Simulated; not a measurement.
Results of PBE (PAW) for TaSi2 (P6₄22, No. 181).

Numerical settings: plane-wave cutoff 500 eV, scalar-relativistic PAW data made under PBE.

Computed at the level's own relaxed cell.

Question: What does this level give for the equilibrium volume per atom, equilibrium lattice constant a and lattice parameter c?

Answer: 
- equilibrium volume per atom: 14.66 Å³/atom
- equilibrium lattice constant a: 4.805 Å
- lattice parameter c: 6.598 Å

Spin–orbit coupling is not included.

Computed values are for the static lattice.
